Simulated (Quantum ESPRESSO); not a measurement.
Quantum ESPRESSO 7.5 runs on several systems. Levels: (1) DFT, PBE, plane waves, SSSP 1.1.2 efficiency PBE; (2) DFT, PBE, plane waves, PseudoDojo 0.5 standard norm-conserving PBE (local tails restored to the Coulomb form). Common settings: task = scf, tprnfor = true, tstress = false, diagonalization = david (default), mixing_mode = plain (default), mixing_beta = 0.7 (default), mixing_ndim = 8 (default).

One run each, counts alone.

```
no.                                                                                                                                                                     system                              kind  level  k_points  ecutwfc  ecutrho  occupations  k-points computed  bands  electrons   layout  SCF iterations
---  -------------------------------------------------------------------------------------------------------------------------------------------------------------------------  --------------------------------  -----  --------  -------  -------  -----------  -----------------  -----  ---------  -------  --------------
1                                                                                                            W(110) slab of 3 layers, 1x1, atoms displaced, unrelaxed, 3 atoms              metal, slab or sheet    (1)     8×9×1    45 Ry   360 Ry     smearing                 69     25         42  8 ranks              13
2    rock-salt NiO (type II order), antiferromagnetic, atoms displaced, 4 atoms, spin-polarised from an antiferromagnetic start (nspin = 2, starting_magnetization ±0.2 on Ni)    compound, bulk, spin-polarised    (1)     5×5×5    45 Ry   360 Ry     smearing                 63     29         48  8 ranks              17
3                                                                                                      unreconstructed Si(100) slab of 7 layers, 1x1 (Si7), unrelaxed, 7 atoms  group-14 elements, slab or sheet    (1)     4×4×1    45 Ry   360 Ry     smearing                  6     18         28  8 ranks              11
4                                                                                                                                             bcc Ta, atoms displaced, 2 atoms                       metal, bulk    (2)     5×9×9    58 Ry   232 Ry     smearing                383     17         26  8 ranks               9
5                                                                                                                                     bcc Li, atoms displaced (Li10), 10 atoms                  metal, long cell    (2)     5×5×1    74 Ry   296 Ry     smearing                 13     19         30  8 ranks              11
6                                                                                                                                    MoS2 sheet, 1x1, atoms displaced, 3 atoms           compound, slab or sheet    (2)     8×8×1    80 Ry   320 Ry        fixed                 34     13         26  8 ranks              18
7                                                                                                                                              rock-salt TiC (Ti8C8), 16 atoms                    compound, bulk    (2)     3×3×3    84 Ry   336 Ry     smearing                  4     77        128  8 ranks              20
8                                                                                                     Al(100) slab of 7 layers, 1x1, atoms displaced (Al7), unrelaxed, 7 atoms              metal, slab or sheet    (1)     6×6×1    45 Ry   360 Ry     smearing                 20     15         21  8 ranks              20
9                                                                                     fcc Al with 2 Cu on Al sites (Al6Cu2), unrelaxed at the host's lattice constant, 8 atoms                       metal, bulk    (1)     5×5×5    45 Ry   360 Ry     smearing                 39     34         56  8 ranks              28
10                                                     zinc-blende GaAs with 3 In on Ga sites, atoms displaced (In3As8Ga5), unrelaxed at the host's lattice constant, 16 atoms                    compound, bulk    (1)     2×2×2    45 Ry   360 Ry     smearing                  8     86        144  8 ranks              14
```

Changes, each made alone in every run:
A. diagonalization: david (default) → rmm-paro
B. diagonalization: david (default) → rmm-davidson; diago_rmm_ndim: 4 (default) → 2

Task: Predict, system by system, whether each change lowers, keeps or raises the SCF iterations (bar: a quarter, and three at the least).

Result: 
- A helps for no system and costs for 1, 2, 5, 6, 10; within the bar: 3, 4, 7, 8, 9. Ratios by kind (metal, slab or sheet: 0.90 to 2.1; metal, bulk: 1.1 to 1.1; compound, bulk: 1.2 to 2.4).
- B helps for no system and costs for 1, 2, 3, 5, 7, 8, 10; within the bar: 4, 9; not converged: 6. Ratios by kind (metal, slab or sheet: 1.5 to 2.5; metal, bulk: 0.82 to 1.0; compound, bulk: 2.5 to 2.9).

```csv
no.,before,A (ratio),B (ratio)
1,13,27 (2.1),33 (2.5)
2,17,34 (2.0),27 (1.6)
3,11,13 (1.2),17 (1.5)
4,9,10 (1.1),9 (1.0)
5,11,16 (1.5),23 (2.1)
6,18,39 (2.2),not converged
7,20,24 (1.2),49 (2.5)
8,20,18 (0.90),30 (1.5)
9,28,32 (1.1),23 (0.82)
10,14,33 (2.4),40 (2.9)
```

Pairs with a ratio agree in their result (bars such as 1.0 meV/atom in energy, 10 meV/Å in forces (largest component)). An iteration's cost differs between solvers, so these counts don't give the time.
